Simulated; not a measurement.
The reference is SnS₂ in the CdI2 type structure (space group P-3m1, No. 164; a = 3.661 Å, c = 5.964 Å; layered, stacked along the Cartesian z axis). Axes: x lies along a and z along c of the hexagonal cell.

All numbers come from r2SCAN+rVV10/PAW, scalar-relativistic without spin-orbit coupling.

Strains are applied to the cell and any free atomic positions relax; under stress the whole cell relaxes.

One change was made to it. Results:

```csv
quantity,base,after
energy relative to the base (free energy F),0 meV/atom,+15 meV/atom
smallest direct gap,2.23 eV,2.29 eV
```

What was done to the base?
A) isotropic strain −2.12 %
B) uniaxial stress, 2 GPa tension along x
C) tensor shear ε_xy = +3.91 %
D) uniaxial strain ε_xx = −0.84 %

A, isotropic strain −2.12 %. For comparison, the energy relative to the base in the other runs: tensor shear ε_xy = +3.91 % gives +22 meV/atom; uniaxial stress, 2 GPa tension along x gives +2.5 meV/atom; uniaxial strain ε_xx = −0.84 % gives +0.7 meV/atom.

Stability under load was not tested beyond the relaxation.
